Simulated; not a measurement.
# TlBr: uniaxial strain ε_zz = −1.50 %

Consider TlBr in the CsCl type structure (space group Pm-3m, No. 221; a = 4.053 Å). Axes: x, y, z lie along the cube axes.

Perturbation: uniaxial strain ε_zz = −1.50 %, all other strain components held at zero, atoms relaxed at fixed cell.

Level of theory: PBE, PAW, cutoff 420 eV, without spin-orbit coupling. k-mesh 8×8×8 (Γ-centred); smearing 0.05 eV (Fermi–Dirac).

The volume per atom drops by 0.50 Å³, from 33.29 Å³ to 32.79 Å³ and the space group changes from Pm-3m (No. 221) to P4/mmm (No. 123). The shortest interatomic distance drops by 0.017 Å, from 3.510 Å to 3.493 Å and the energy increases by 0.8 meV/atom. The pressure (mean of the normal stresses, compression positive) goes up by 3.1 kbar, from -0.1 kbar to 3.0 kbar and the band gap falls by 0.107 eV (1.99 eV → 1.89 eV). The gap character is indirect, X → Z and the smallest direct gap drops by 0.066 eV, from 1.99 eV to 1.93 eV. The electron mass changes from 0.18 mₑ along k, 0.24 mₑ across (at X) to 0.17 mₑ along k, 0.24 mₑ across (at X) and the hole mass changes from 0.31 mₑ along k, 0.52 mₑ across (at X) to 0.48 mₑ along x, 0.29 mₑ along y, 0.54 mₑ along z (at X). The valley order (the lowest conduction-band minima on the path, energy above the VBM, named in the base's zone) becomes X along [001] 1.89 eV; X along [010] 1.97 eV; R along [111] 2.22 eV (base: X along ⟨100⟩ 1.99 eV; R along ⟨111⟩ 2.35 eV) and the stress (xx, yy, zz, yz, xz, xy; compression positive) amounts to (0.18, 0.18, 0.55, 0.00, 0.00, 0.00) GPa.

Cost of the whole job for the changed cell (relaxation, final SCF and bands): very roughly 19 core-seconds.

Spin-orbit coupling, missing from the scalar runs, can matter with Tl. Effective masses come from finite differences of ±0.01 Å⁻¹. Along k means along the line from Γ to the band edge. No phonon test of stability was made. k-point labels follow each cell's own Brillouin zone.
